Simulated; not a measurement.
TlBr: thickness series

Start from TlBr in the CsCl type structure (space group Pm-3m, No. 221; a = 4.0530 Å). Axes: x, y, z lie along the cube axes.

Free-standing slabs (2 atom(s) a layer) normal to [110] with 15 Å of vacuum; in-plane cell held at bulk.

Level of theory: Kohn–Sham DFT with the PBE functional, run with PAW and 420 eV plane waves, scalar-relativistic without spin-orbit coupling, earlier PAW set.

Candidates:
(a) 2 layers
(b) 3 layers
(c) 5 layers

Notes on the quantities. excess energy per area of both faces: slab less bulk energy over the cell's area: twice a surface energy.

Order them by excess energy per area of both faces, lowest first.

(a) 2 layers (0.17 J/m²), (c) 5 layers (0.22 J/m²), (b) 3 layers (0.23 J/m²)

The excess energy carries the mismatch between the slab's and the bulk's meshes. Whether these cells are dynamically stable was not tested.
